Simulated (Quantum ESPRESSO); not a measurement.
Worked example: self-consistent single point of HfMg₆Ti (Amm2, 8 atoms in the cell) in Quantum ESPRESSO.

Computed with PBEsol, SSSP 1.1.2 efficiency (PBE) pseudopotentials (plane waves; Quantum ESPRESSO).

```yaml
crystal:
  lattice:
    - [4.97155, 0.00000, 0.00000]
    - [0.00000, 3.13281, 5.60134]
    - [0.00000, -3.13281, 5.60134]
  atoms:
    - { symbol: Mg, position: [0.00000, 0.82391, 0.33719] }
    - { symbol: Mg, position: [0.00000, 0.33719, 0.82391] }
    - { symbol: Mg, position: [0.00000, 0.33207, 0.33207] }
    - { symbol: Mg, position: [0.50000, 0.67936, 0.16206] }
    - { symbol: Mg, position: [0.50000, 0.16206, 0.67936] }
    - { symbol: Mg, position: [0.50000, 0.16688, 0.16688] }
    - { symbol: Hf, position: [0.50000, 0.68000, 0.68000] }
    - { symbol: Ti, position: [0.00000, 0.81854, 0.81854], spin: 1.0 }
```
(The spins are starting values, not results.)

Reference input (self-consistent single point, DFT, PBEsol, plane waves, SSSP 1.1.2 efficiency (PBE) pseudopotentials): ecutwfc = 60 Ry; ecutrho = 480 Ry; occupations = smearing; smearing = gaussian; degauss = 0.0099958 Ry; nspin = 2; input_dft = pbesol; potentials = {Mg: Mg.pbe-n-kjpaw_psl.0.3.0.UPF, Hf: Hf-sp.oncvpsp.upf, Ti: ti_pbe_v1.4.uspp.F.UPF}; K_POINTS = automatic 5 4 4 0 0 0; conv_thr = 1e-09 Ry; mixing_beta = 0.3. This run's input differs from it in these lines:

```diff
@@ -42,4 +42,3 @@
 Ti    0.0000000000    0.0000000000    9.1698416872
-K_POINTS automatic
-5 4 4  0 0 0
+K_POINTS gamma
```

Log, with long lists cut:

```
     Self-consistent Calculation

     iteration #  1     ecut=    60.00 Ry     beta= 0.30

     negative rho (up, down):  9.842E-05 1.344E-04

     total energy              =    -423.62491454 Ry
     estimated scf accuracy    <      10.44108939 Ry

     total magnetization       =     0.34 Bohr mag/cell
     absolute magnetization    =     0.83 Bohr mag/cell

     iteration #  2     ecut=    60.00 Ry     beta= 0.30

     negative rho (up, down):  2.088E-04 2.379E-04

     total energy              =    -428.58247872 Ry
     estimated scf accuracy    <       7.98118383 Ry

     total magnetization       =     0.00 Bohr mag/cell
   [... lines left out ...]

     iteration # 50     ecut=    60.00 Ry     beta= 0.30

     negative rho (up, down):  8.718E-05 1.229E-03

     Magnetic moment per site  (integrated on atomic sphere of radius R)
     atom   1 (R=0.251)  charge=  0.9901  magn= -0.0140
     atom   2 (R=0.251)  charge=  0.9901  magn= -0.0141
     atom   3 (R=0.251)  charge=  0.9455  magn= -0.0102
     atom   4 (R=0.251)  charge=  0.9865  magn= -0.0057
     atom   5 (R=0.251)  charge=  0.9865  magn= -0.0057
     atom   6 (R=0.251)  charge=  0.9782  magn= -0.0158
     atom   7 (R=0.243)  charge=  9.5319  magn=  0.3646
     atom   8 (R=0.243)  charge= 10.3585  magn=  1.1603
     End of self-consistent calculation

     the Fermi energy is     5.2814 ev

!    total energy              =    -428.01350745 Ry
     estimated scf accuracy    <          9.9E-10 Ry
     smearing contrib. (-TS)   =      -0.00006197 Ry
     internal energy E=F+TS    =    -428.01344548 Ry

     total magnetization       =     2.00 Bohr mag/cell
     absolute magnetization    =     2.46 Bohr mag/cell

     convergence has been achieved in  50 iterations

     negative rho (up, down):  8.718E-05 1.229E-03

     Forces acting on atoms (cartesian axes, Ry/au):

     atom    1 type  1   force =     0.00000000    0.01219275   -0.00989709
     atom    2 type  1   force =     0.00000000   -0.01219275   -0.00989709
     atom    3 type  1   force =     0.00000000    0.00000000   -0.00009169
   [... lines left out ...]
     Total force =     0.099853     Total SCF correction =     0.000020
   [... lines left out ...]

     negative rho (up, down):  8.718E-05 1.229E-03
          total   stress  (Ry/bohr**3)                   (kbar)     P=        4.10
  -0.00040497   0.00000000   0.00000000          -59.57        0.00        0.00
   0.00000000   0.00022692   0.00000000            0.00       33.38        0.00
   0.00000000   0.00000000   0.00026177            0.00        0.00       38.51

   JOB DONE.
```

The run converged in 50 iterations. Against the reference run the free energy goes up by 94.2 meV/atom, the pressure goes from -1.62 to 0.41 GPa, the largest force goes from 0.414 to 1.764 eV/Å and the size of the net moment goes from 0.00 to 0.25 μB/atom.

The starting cell comes from a database of computed structures (which also holds hypothetical and non-ambient phases and stackings), without a prior relaxation at this level. The magnetic order is the one reached from the typed start; others were not searched systematically. The forces above 1 eV/Å and the net moment are artefacts of sampling this metal at Γ alone: on the 5×4×4 mesh the same geometry has a largest force of 0.414 eV/Å and no moment.

Cost on one core of a shared machine: roughly 3 min.
